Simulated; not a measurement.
# PBE against r2SCAN: TaN, pressure −1 GPa

Start from TaN (space group P-6m2, No. 187; a = 2.950 Å, c = 2.898 Å).

(Cell as relaxed with PBE.)

Levels (PAW, earlier PAW set): PBE (420 eV, no SOC); r2SCAN (500 eV, without spin-orbit coupling).

Each level relaxes its own structure.

```json
[
 {"base": "volume per atom", "PBE": "10.92 Å³", "r2SCAN": "10.77 Å³"},
 {"base": "lattice parameter a", "PBE": "2.950 Å", "r2SCAN": "2.936 Å"},
 {"base": "band gap", "PBE": "zero", "r2SCAN": "zero"}
]
```

Modification: hydrostatic tension (pressure −1 GPa).

```json
[
 {"quantity": "c/a ratio", "PBE": "0.982", "r2SCAN": "0.982"},
 {"quantity": "lattice parameter a", "PBE": "2.953 Å", "r2SCAN": "2.939 Å"},
 {"quantity": "band gap", "PBE": "zero", "r2SCAN": "zero"}
]
```

PBE's lattice parameter a lies 0.014 Å above r2SCAN's (0.5 %); the two agree on the c/a ratio and band gap. Neither level is exact; r2SCAN is the comparison here, not a measurement.

The mesh was chosen for an insulator and is coarse for the gapless case. With Ta present, leaving out spin-orbit coupling can change the band edges. Load acts through the strain it causes; cell and atoms are relaxed under it. Whether these cells are dynamically stable was not tested. All final runs are without spin polarisation. This is not the structure that TaN has at room temperature and ambient pressure. The zero or small gap of TaN can change with the level of theory.
